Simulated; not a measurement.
We look at the energy of the reaction as written. Reaction: 1/2 cell B → cell A. A negative value means that the right-hand side lies lower.

Cell A: a layer of WSe2 (P6₃/mmc), 3 atoms, hexagonal cell of 3.28 Å (9.3 Å²), symmetry P-6m2, 3.4 Å thick under 16 Å of vacuum, in-plane vectors held at the crystal's; planes from bottom to top: Se | W | Se; all atoms within 0.5 Å of the crystal's sites, so no reconstruction; spin state with PBE: run without spin, k-point mesh 10×10×1.
```yaml
crystal:
  lattice:
    - [3.27903, 0.00000, 0.00000]
    - [-1.63952, 2.83973, 0.00000]
    - [0.00000, 0.00000, 19.14685]
  atoms:
    - { symbol: Se, position: [0.33333, 0.66667, 0.41189] }
    - { symbol: W, position: [0.00000, 0.00000, 0.50000] }
    - { symbol: Se, position: [0.33333, 0.66667, 0.58811] }
```

Cell B: a slab of WSe2 (P6₃/mmc) cut along (0001), 6 atoms, hexagonal cell of 3.28 Å (9.3 Å²), symmetry P-3m1, 9.8 Å thick under 15 Å of vacuum, in-plane vectors held at the crystal's; planes from bottom to top: (Se | W | Se) × 2, in two layers with no bond between them; all atoms within 0.5 Å of the crystal's sites, so no reconstruction; spin state with PBE: run without spin, k-point mesh 10×10×1.
```
CELL_PARAMETERS angstrom
      3.27903     0.00000     0.00000
     -1.63952     2.83973     0.00000
      0.00000     0.00000    25.24271
ATOMIC_POSITIONS crystal
  Se 0.33333 0.66667 0.30643
  W  0.00000 0.00000 0.37323
  Se 0.33333 0.66667 0.44000
  Se 0.00000 0.00000 0.56000
  W  0.33333 0.66667 0.62677
  Se 0.00000 0.00000 0.69357
```

Plane-wave PAW calculations with the program, its default PAW set, cutoff 420 eV, 500 eV for r2SCAN. The structures are at rest with PBE+D3(BJ), within the held lattices; other levels are single points on them. HSE06 runs on coarser k-point meshes, mended by the PBE difference between the two meshes. Neutral cells; Fermi-Dirac smearing of at most 0.05 eV in the solids, energies taken to zero width. The lattices are those relaxed with PBE+D3(BJ), so at other levels the solids can be strained, which adds to the spread. A dispersion term (D3(BJ), or D4 for r2SCAN) was computed beside these levels and is taken off wherever the name lacks it. Nuclei at rest; no vibrational terms. The structures are the rest points that the relaxations reached, not proven lowest. Spin-orbit coupling is left out. No Hubbard U is applied. Values are for these cell sizes.

Task: Predict the value from r2SCAN+D4.

Result: 0.09 eV, for 1/2 cell B → cell A.

Task: List the value at the remaining levels and say how far they part.

Result: 
```csv
Method,value (eV),less r2SCAN+D4
PBE,-0.03,-0.12
PBE+D3(BJ),0.17,0.08
r2SCAN,0.00,-0.09
HSE06,-0.03,-0.12
```

The levels span 0.20 eV, from PBE (-0.03) to PBE+D3(BJ) (0.17).
